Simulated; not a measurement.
Start of a relaxation of GaN-ML on GaN-ML (facing N atop N, which symmetry holds and which is mostly a maximum against sliding; GaN-ML a predicted or substrate-bound sheet, here free):

```yaml
crystal:
  lattice:
    - [3.20705, 0.00000, 0.00000]
    - [-1.60352, 2.77738, 0.00000]
    - [0.00000, 0.00000, 21.35000]
  atoms:
    - { symbol: Ga, position: [0.33333, 0.66667, 0.42155] }
    - { symbol: N, position: [0.66666, 0.33333, 0.42155] }
    - { symbol: Ga, position: [0.00000, 0.00000, 0.57845] }
    - { symbol: N, position: [0.66666, 0.33333, 0.57845] }
```

Computed with PBE+D3(BJ) (plane waves to 420 eV, PAW). No spin–orbit coupling. Its k-point mesh 12×12×1, Fermi–Dirac width 0.01 eV. A dipole correction is on.

Held fixed: the whole cell; free forces relaxed under 0.012 eV/Å.

What does it relax into, and how much energy is released?

The energy falls by 0.051 eV, and the end has space group P-3m1, which the start had and the run cannot lower; the largest move of an atom within the cell is 0.247 Å (N4).

```yaml
crystal:
  lattice:
    - [3.20705, 0.00000, 0.00000]
    - [-1.60352, 2.77738, 0.00000]
    - [0.00000, 0.00000, 21.35000]
  atoms:
    - { symbol: Ga, position: [0.33333, 0.66667, 0.41053] }
    - { symbol: N, position: [0.66667, 0.33333, 0.40998] }
    - { symbol: Ga, position: [0.00000, 0.00000, 0.58947] }
    - { symbol: N, position: [0.66667, 0.33333, 0.59002] }
```
